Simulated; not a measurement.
Effect of tensor shear ε_xz = +0.86 % on Ti

Take Ti in the hcp (Mg type) structure (space group P6_3/mmc, No. 194; a = 2.9398 Å, c = 4.6540 Å; relaxed with 0.1 eV smearing) as the base. Axes: x lies along a and z along c of the hexagonal cell.

Modification: tensor shear ε_xz = +0.86 % (engineering shear γ = 0.0172), atoms relaxed at fixed cell.

Method: plane-wave PAW DFT at the PBE level (unnamed code 420 eV), no spin-orbit coupling. Settings: 23×23×13 k-points, 0.1 eV Fermi–Dirac smearing.

Volume per atom: 17.42 Å³ (base 17.42 Å³)
Space group: C2/c (No. 15) (base P6_3/mmc (No. 194))
Shortest interatomic distance: 2.860 Å (base 2.880 Å)
Energy relative to the base (free energy F): +0.6 meV/atom
Pressure (mean of the normal stresses, compression positive): 0.0 GPa (base 0.0 GPa)
Band gap: zero (base zero)
Stress (xx, yy, zz, yz, xz, xy; compression positive): (0.0, 0.0, 0.0, 0.0, -0.7, 0.0) GPa

Final structure:

```yaml
crystal:
  lattice:
    - [2.93978, 0.00000, 0.02528]
    - [-1.46989, 2.54592, -0.01264]
    - [0.04002, 0.00000, 4.65400]
  atoms:
    - { symbol: Ti, position: [0.66667, 0.33333, 0.75000] }
    - { symbol: Ti, position: [0.33333, 0.66667, 0.25000] }
```

The cells carry an imposed strain or load. Whether these cells are dynamically stable was not tested. The final runs are not spin-polarised.
